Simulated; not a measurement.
Pressure series in KMgF3

Start from KMgF$_{3}$ in the cubic perovskite structure (space group Pm-3m, No. 221; a = 3.991 Å).

Cell and atoms are relaxed at each pressure.

Levels (PAW): PBEsol (420 eV, no spin-orbit coupling); HSE06 (420 eV, no SOC).

```csv
pressure (GPa),"band gap, PBEsol (eV)","band gap, HSE06 (eV)"
-2,6.91,9.31
-1,?,?
0,7.12,9.54
0.3,7.15,9.58
0.7,7.18,9.62
1.5,7.26,9.70
3,7.40,9.85
5,7.57,10.04
10,7.96,10.46
```

Q: Fit E_g = E₀ + αP + βP² to the rows shown and predict the withheld row.

A: Least squares on the printed values gives 

- PBEsol: E₀ = 7.12 eV, α = 98.6 meV/GPa, β = -1.4 meV/GPa² (largest residual 0.00 eV); this predicts 7.02 eV, and the run gives 7.01 eV, in agreement
- HSE06: E₀ = 9.54 eV, α = 109 meV/GPa, β = -1.8 meV/GPa² (largest residual 0.01 eV); this predicts 9.43 eV, and the run gives 9.43 eV, in agreement.

Single points use the geometry relaxed with PBEsol. The hybrid gap comes from the SCF mesh plus the semilocal run's edge points and a few special points and is an upper bound. Load acts through the strain it causes; cell and atoms are relaxed under it. No phonon test of stability was made. Competing high-pressure phases were not computed.
